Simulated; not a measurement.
The structure below was relaxed with plane-wave PAW DFT at the PBEsol level (unnamed code 420 eV), without spin-orbit coupling.

Space group P6₃mc (No. 186); a = b = 3.4677 Å, c = 13.0915 Å, α = β = 90.00°, γ = 120.00°

```
atom  site  symmetry       x       y       z
----  ----  --------  ------  ------  ------
Re      2a       3m.  0.0000  0.0000  0.4915
Re      2b       3m.  0.3333  0.6667  0.1469
Re      2b       3m.  0.6667  0.3333  0.3122
C       2a       3m.  0.0000  0.0000  0.1465
C       2b       3m.  0.3333  0.6667  0.3064
C       2b       3m.  0.6667  0.3333  0.4728
```

Problem. Write out a cell with all atoms.

Solution. 
```xyz
12
Lattice="3.4677 0.0000 0.0000 -1.7338 3.0031 0.0000 0.0000 0.0000 13.0915" Properties=species:S:1:pos:R:3 pbc="T T T"
Re     0.0000     0.0000    12.9803
Re     0.0000     0.0000     6.4346
Re     0.0000     2.0021     1.9234
Re     1.7338     1.0010     8.4692
Re     0.0000     2.0021    10.6333
Re     1.7338     1.0010     4.0876
C      0.0000     0.0000     1.9176
C      0.0000     0.0000     8.4633
C      0.0000     2.0021     4.0110
C      1.7338     1.0010    10.5567
C      0.0000     2.0021    12.7352
C      1.7338     1.0010     6.1894
```
This is the conventional cell.

Stability against distortions to lower symmetry was not tested. All final runs are without spin polarisation. The cell is SiC, after this change: Si → Re; the result is a hypothetical phase, not in the database extracts checked. ReC changed shape or symmetry markedly on relaxing and may have left the parent's structure type.
